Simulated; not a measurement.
The structure below was relaxed with PBEsol, scalar-relativistic without spin-orbit coupling, earlier PAW set.

```xyz
6
Lattice="1.7523 1.0117 10.4370 -1.7523 1.0117 10.4370 0.0000 -2.0234 10.4370" Properties=species:S:1:pos:R:3 pbc="T T T"
Zn     0.0000     0.0000    31.1485
Zn     0.0000     0.0000    24.1914
Zn     0.0000     0.0000    17.2316
P      0.0000     0.0000    28.8639
P      0.0000     0.0000    14.9485
P      0.0000     0.0000    21.9055
```

Q: Find the space group and the Wyckoff positions.

A: Space group R3m, hexagonal axes (No. 160); a = b = 3.5047 Å, c = 31.3109 Å, α = β = 90.00°, γ = 120.00°. The c axis is taken here opposite to the z axis of the cell above; in R3m either direction will do, and the origin along c is free, so other sets of z describe the same structure.

```json
[
 {"atom": "Zn", "site": "3a", "symmetry": "3m", "x": "0.0000", "y": "0.0000", "z": "0.0052"},
 {"atom": "Zn", "site": "3a", "symmetry": "3m", "x": "0.0000", "y": "0.0000", "z": "0.2274"},
 {"atom": "Zn", "site": "3a", "symmetry": "3m", "x": "0.0000", "y": "0.0000", "z": "0.4497"},
 {"atom": "P", "site": "3a", "symmetry": "3m", "x": "0.0000", "y": "0.0000", "z": "0.0782"},
 {"atom": "P", "site": "3a", "symmetry": "3m", "x": "0.0000", "y": "0.0000", "z": "0.5226"},
 {"atom": "P", "site": "3a", "symmetry": "3m", "x": "0.0000", "y": "0.0000", "z": "0.3004"}
]
```

No phonon test of stability was made. All final runs are without spin polarisation. An odd electron count without spin: ZnP. The cell was made from ZnS by this change: S → P; the result is a hypothetical phase, not in the database extracts checked. ZnP changed shape or symmetry markedly on relaxing and may have left the parent's structure type.
